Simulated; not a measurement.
## Ta2O5 under a change: holes 1.0×10^22 cm⁻³

Take Ta2O5 (space group Pmmm, No. 47; a = 3.670 Å, b = 3.859 Å, c = 6.433 Å; a cell from a computed database, its experimental status unchecked) as the base.

Perturbation: hole doping at 1.0×10^22 cm⁻³ (0.911 per cell), with a uniform compensating background at fixed cell and a 300 K Fermi–Dirac width.

The values are results of DFT with PBEsol, PAW potentials and a 420 eV plane-wave cutoff, without spin-orbit coupling, not measurements. k-mesh 13×12×7 (Γ-centred); smearing 0.0259 eV (Fermi–Dirac).

The gap between the host's bands grows by 1.275 eV to 1.59 eV and the gap character remains indirect, S → X. The largest internal atomic displacement is 0.016 Å and the Fermi level relative to the doped band's edge (positive inside the band; to 0.05 eV) amounts to +0.50 eV.

Charged cell with a jellium background: band edges are those of the host's band count, energies are not comparable with the neutral cell, and many-body gap narrowing is missing. With Ta present, leaving out spin-orbit coupling can change the band edges. No phonon test of stability was made.
